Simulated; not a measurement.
ZrIr₃ (Pm-3m), PBEsol, DFPT electron-phonon coupling, linearised Boltzmann equation: phonon-limited resistivity 10.1 μΩ·cm at 300 K, 13.4 μΩ·cm at 400 K, current-weighted mean free path 10.2 nm, Drude plasma energy 6.30 eV.

Problem. Estimate the resistivity of a 40 nm square wire with diffuse walls from ρ ≈ ρ₀(1 + 3ℓ/4d).

Solution. 1 + 0.75 × 10.2/40 = 1.19, so ρ ≈ 12.0 μΩ·cm and a line 1 μm long has 75.2 Ω. The formula is the free-electron limit for d well above ℓ; grain boundaries add to it.

Problem. Estimate the electronic thermal conductivity at 300 K by the Wiedemann-Franz law (L₀ = 2.44×10⁻⁸ W·Ω/K²).

Solution. L₀T/ρ = 2.44×10⁻⁸ × 300/(10.1×10⁻⁸) = 72.5 W/(m·K). Inelastic scattering puts the true Lorenz number somewhat under L₀ near and below the Debye temperature.

Problem. What Drude relaxation time do resistivity and plasma energy imply?

Solution. ω_p = 9.57e15 s⁻¹, so τ = 1/(ε₀ ω_p² ρ) = 12.2 fs, a damping ħ/τ of 53.9 meV.

A metal at this level (no band gap). Only scattering by harmonic phonons is included (no impurities, grain boundaries, electron-electron scattering or thermal expansion). Spin-orbit coupling is left out, which matters with elements this heavy. Halving the electron mesh (20x20x20) moves the resistivity by up to 3 % at 300 K, the mean free path by up to 7 %. Smearing 0.20 eV; phonons on a 4x4x4 q mesh, which this run doesn't test.

Formula and space group known from diffraction (Crystallography Open Database), not checked to be the room-temperature form: ZrIr3 (Pm-3m).
